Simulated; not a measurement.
Response to strain in YN

The reference is YN in the rock salt structure (space group Fm-3m, No. 225).

```
YN
1.0
    0.00000     2.45302     2.45302
    2.45302     0.00000     2.45302
    2.45302     2.45302     0.00000
N Y
1 1
Direct
  0.00000   0.00000   0.00000
  0.50000   0.50000   0.50000
```

Strains are applied to the cell and any free atomic positions relax.

Level of theory: DFT with PBE, PAW potentials and a 420 eV plane-wave cutoff, no spin-orbit coupling, earlier PAW set.

| isotropic strain (%) | band gap (eV) |
|---|---|
| -1.87 | 0.11 |
| -0.84 | ? |
| 0 | 0.21 |
| 0.73 | 0.24 |

Problem. Fit E_g = E₀ + Dε (ε in %) to the rows shown and predict the withheld row.

Solution. Least squares on the printed values gives E₀ = 0.21 eV, D = 50.7 meV per % of strain (largest residual 0.00 eV); this predicts 0.16 eV, and the run gives 0.17 eV, in agreement.

Stability against distortions was not tested. The zero or small gap of YN can change with the level of theory.
